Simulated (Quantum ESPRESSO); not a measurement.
A self-consistent single point of HfSiO4 (I4_1/amd, 12 atoms in the cell) with Quantum ESPRESSO

Level of theory: LDA (PZ), GBRV 1.5 ultrasoft (LDA) pseudopotentials (plane waves; Quantum ESPRESSO).

The input file:

```fortran
&control
 calculation = 'scf',
 outdir = './tmp',
 pseudo_dir = './',
 tprnfor = .true.,
 tstress = .true.,
/
&system
 ibrav = 7,
 celldm(1) = 12.5575097776,
 celldm(3) = 0.910136538720,
 nat = 12,
 ntyp = 3,
 ecutwfc = 40,
 ecutrho = 320,
 occupations = 'smearing',
 smearing = 'gauss',
 degauss = 0.0036749,
/
&electrons
 conv_thr = 1.0e-11,
 mixing_beta = 0.4,
/
ATOMIC_SPECIES
Hf   178.4900  hf_lda_v1.uspp.F.UPF
Si    28.0850  si_lda_v1.uspp.F.UPF
O     15.9990  o_lda_v1.2.uspp.F.UPF
ATOMIC_POSITIONS alat
Hf    0.0000000000    0.0000000000    0.0000000000
Hf   -0.5000000000    0.0000000000    0.2275341347
Si    0.0000000000    0.5000000000    0.2275341347
Si    0.0000000000    0.0000000000    0.4550682694
O    -0.3148900000    0.5000000000   -0.1645526862
O     0.0000000000    0.6851100000    0.0629814485
O    -0.1851100000    0.0000000000    0.2905155832
O     0.0000000000    0.3148900000    0.0629814485
O    -0.1851100000    0.5000000000    0.3920868209
O     0.0000000000    0.1851100000    0.6196209556
O     0.1851100000    0.5000000000    0.3920868209
O    -0.5000000000    0.3148900000    0.1645526862
K_POINTS automatic
3 3 3  0 0 0
```

Log, with long lists cut:

```
     G-vector sticks info
     --------------------
     sticks:   dense  smooth     PW     G-vecs:    dense   smooth      PW
     Sum        2719    1371    391                87105    30787    4673

     bravais-lattice index     =            7
     lattice parameter (alat)  =      12.5575  a.u.
     unit-cell volume          =     901.1293 (a.u.)^3
     number of atoms/cell      =           12
     number of atomic types    =            3
     number of electrons       =        80.00
     number of Kohn-Sham states=           48
     kinetic-energy cutoff     =      40.0000  Ry
     charge density cutoff     =     320.0000  Ry
     scf convergence threshold =      1.0E-11
     mixing beta               =       0.4000
     number of iterations used =            8  plain     mixing
     Exchange-correlation= SLA  PZ   NOGX NOGC
                           (   1   1   0   0   0   0   0)

     crystal axes: (cart. coord. in units of alat)
               a(1) = (   0.500000  -0.500000   0.455068 )
               a(2) = (   0.500000   0.500000   0.455068 )
               a(3) = (  -0.500000  -0.500000   0.455068 )

     reciprocal axes: (cart. coord. in units 2 pi/alat)
               b(1) = (  1.000000 -1.000000  0.000000 )
               b(2) = (  0.000000  1.000000  1.098736 )
               b(3) = ( -1.000000  0.000000  1.098736 )

     ./hf_lda_v1.uspp.F.UPF
     Pseudo is Ultrasoft + core correction, Zval = 12.0
     Using radial grid of  921 points,  8 beta functions with:
     Q(r) pseudized with  6 coefficients,  rinner =    1.200   1.200   1.200
                                                       1.200   1.200   1.200
                                                       1.200

     ./si_lda_v1.uspp.F.UPF
     Pseudo is Ultrasoft + core correction, Zval =  4.0
     Using radial grid of  899 points,  6 beta functions with:
     Q(r) pseudized with  8 coefficients,  rinner =    0.900   0.900   0.900
   [... lines left out ...]
         9        O      tau(   9) = (  -0.1851100   0.5000000   0.3920868  )
        10        O      tau(  10) = (   0.0000000   0.1851100   0.6196210  )
        11        O      tau(  11) = (   0.1851100   0.5000000   0.3920868  )
        12        O      tau(  12) = (  -0.5000000   0.3148900   0.1645527  )

     number of k points=     6  Gaussian smearing, width (Ry)=  0.0037
                       cart. coord. in units 2pi/alat
        k(    1) = (   0.0000000   0.0000000   0.0000000), wk =   0.0740741
        k(    2) = (  -0.3333333   0.0000000   0.3662454), wk =   0.5925926
        k(    3) = (  -0.3333333   0.3333333   0.7324908), wk =   0.5925926
        k(    4) = (   0.3333333   0.3333333  -0.0000000), wk =   0.2962963
        k(    5) = (   0.0000000   0.0000000   0.7324908), wk =   0.1481481
        k(    6) = (   0.6666667   0.0000000  -0.0000000), wk =   0.2962963

     Dense  grid:    87105 G-vectors     FFT dimensions: (  64,  64,  64)

     Smooth grid:    30787 G-vectors     FFT dimensions: (  48,  48,  48)

     Initial potential from superposition of free atoms

     starting charge      75.9988, renormalised to      80.0000

     negative rho (up, down):  2.237E-01 0.000E+00
     Self-consistent Calculation

     iteration #  1     ecut=    40.00 Ry     beta= 0.40
     Davidson diagonalization with overlap
     ethr =  1.00E-02,  avg # of iterations =  2.0

     negative rho (up, down):  2.217E-01 0.000E+00

     total energy              =    -596.16153028 Ry
     estimated scf accuracy    <       2.02792273 Ry

     iteration #  2     ecut=    40.00 Ry     beta= 0.40
     Davidson diagonalization with overlap
     ethr =  2.53E-03,  avg # of iterations =  2.0

     negative rho (up, down):  2.230E-01 0.000E+00

     total energy              =    -596.44310893 Ry
     estimated scf accuracy    <       0.23657930 Ry

     iteration #  3     ecut=    40.00 Ry     beta= 0.40
     Davidson diagonalization with overlap
     ethr =  2.96E-04,  avg # of iterations =  4.5

     negative rho (up, down):  2.261E-01 0.000E+00

     total energy              =    -596.44454104 Ry
     estimated scf accuracy    <       0.04572817 Ry

   [... 9 blocks of this kind left out ...]

     iteration # 13     ecut=    40.00 Ry     beta= 0.40
     Davidson diagonalization with overlap
     ethr =  7.94E-13,  avg # of iterations =  2.0

     negative rho (up, down):  2.280E-01 0.000E+00

     total energy              =    -596.45121083 Ry
     estimated scf accuracy    <          7.7E-11 Ry

     iteration # 14     ecut=    40.00 Ry     beta= 0.40
     Davidson diagonalization with overlap
     ethr =  1.00E-13,  avg # of iterations =  2.7

     negative rho (up, down):  2.280E-01 0.000E+00
     End of self-consistent calculation

          k = 0.0000 0.0000 0.0000 (  3875 PWs)   bands (ev):

   -53.0871 -53.0798 -21.8451 -21.8451 -21.7736 -21.7671 -21.6882 -21.6882
   -11.2859 -10.2384  -9.4491  -9.3606  -8.8432  -8.8432  -8.8231  -8.8231
    -0.2063   1.3460   1.7166   2.1863   2.1863   2.9200   3.1813   3.4129
     4.1770   4.3719   4.3719   4.5829   4.9777   4.9777   5.8599   5.8599
     6.6263   6.6263   6.6868   6.7525   6.8531   6.8531   6.9135   7.4508
    12.9541  13.1832  13.2466  13.3638  13.3638  14.1729  14.3595  14.4434

          k =-0.3333 0.0000 0.3662 (  3857 PWs)   bands (ev):

   -53.0859 -53.0811 -21.8494 -21.8358 -21.7961 -21.7456 -21.7020 -21.6844
   -10.8475 -10.3094  -9.6439  -9.4171  -9.0321  -8.9468  -8.8454  -8.8348
     0.4868   1.0097   2.0407   2.5574   2.7026   2.7469   3.6623   3.6895
     4.0361   4.3693   4.4963   4.6272   4.8565   4.9110   5.2063   5.5001
     5.6386   6.2005   6.3519   6.4209   6.7073   6.7165   7.1368   7.2847
    12.8294  13.0589  13.4527  13.7500  14.1897  14.3217  14.6463  14.8891

   [... 4 blocks of this kind left out ...]

     the Fermi energy is    11.3936 ev

!    total energy              =    -596.45121083 Ry
     estimated scf accuracy    <          3.5E-12 Ry
     smearing contrib. (-TS)   =      -0.00000000 Ry
     internal energy E=F+TS    =    -596.45121083 Ry

     The total energy is F=E-TS. E is the sum of the following terms:
     one-electron contribution =    -130.47834481 Ry
     hartree contribution      =     109.76743667 Ry
     xc contribution           =    -217.53321470 Ry
     ewald contribution        =    -358.20708797 Ry

     convergence has been achieved in  14 iterations

     negative rho (up, down):  2.280E-01 0.000E+00

     Forces acting on atoms (cartesian axes, Ry/au):

     atom    1 type  1   force =     0.00000000    0.00000000   -0.00000000
     atom    2 type  1   force =     0.00000000    0.00000000   -0.00000000
     atom    3 type  2   force =    -0.00000000    0.00000000    0.00000000
     atom    4 type  2   force =     0.00000000   -0.00000000   -0.00000000
     atom    5 type  3   force =    -0.00930108    0.00000000   -0.00115155
     atom    6 type  3   force =     0.00000000   -0.00930108   -0.00115155
     atom    7 type  3   force =     0.00930108   -0.00000000   -0.00115155
     atom    8 type  3   force =     0.00000000    0.00930108   -0.00115155
     atom    9 type  3   force =     0.00930108    0.00000000    0.00115155
     atom   10 type  3   force =    -0.00000000   -0.00930108    0.00115155
     atom   11 type  3   force =    -0.00930108    0.00000000    0.00115155
     atom   12 type  3   force =    -0.00000000    0.00930108    0.00115155

     Total force =     0.026508     Total SCF correction =     0.000006

     negative rho (up, down):  2.280E-01 0.000E+00
          total   stress  (Ry/bohr**3)                   (kbar)     P=     -141.64
  -0.00090398  -0.00000000   0.00000000         -132.98       -0.00        0.00
  -0.00000000  -0.00090398   0.00000000           -0.00     -132.98        0.00
   0.00000000   0.00000000  -0.00108051            0.00        0.00     -158.95

   JOB DONE.
```

The run converged in 14 iterations.

The starting cell comes from a database of computed structures (which also holds hypothetical and non-ambient phases and stackings), without a prior relaxation at this level. Its lattice was rescaled by a random factor within 2.5 % of one. With a pressure of about -14 GPa the cell is away from its equilibrium volume at this level.

Cost on one core of a shared machine: roughly 70 s.
